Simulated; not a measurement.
The reference is CdSe in the zinc blende structure (space group F-43m, No. 216; a = 6.196 Å). Axes: x, y, z lie along the cube axes.

(Cell as relaxed with PBE.)

Levels (PAW, earlier PAW set): PBE (420 eV, no SOC); r2SCAN (500 eV, no spin-orbit coupling).

Each level relaxes its own structure.

```
base                      PBE    r2SCAN
-------------------  --------  --------
volume per atom      29.74 Å³  28.84 Å³
lattice parameter a   6.196 Å   6.133 Å
band gap              0.49 eV   1.03 eV
```

It is then changed as follows: compressive biaxial strain of 2.06 % in the plane normal to [001], as in epitaxy on a mismatched substrate; the out-of-plane cell vector and the atoms relax.

| quantity | PBE | r2SCAN |
|---|---|---|
| electron mass (principal values) | 0.050, 0.050, 0.060 mₑ (at Γ) | 0.091, 0.091, 0.098 mₑ (at Γ) |
| out-of-plane strain | +2.78 % | +2.93 % |

PBE's out-of-plane strain lies 0.15 percentage points below r2SCAN's. Neither level is exact; r2SCAN is the comparison here, not a measurement.

Masses are band curvatures over ±0.01 Å⁻¹ around the edge. No phonon test of stability was made.
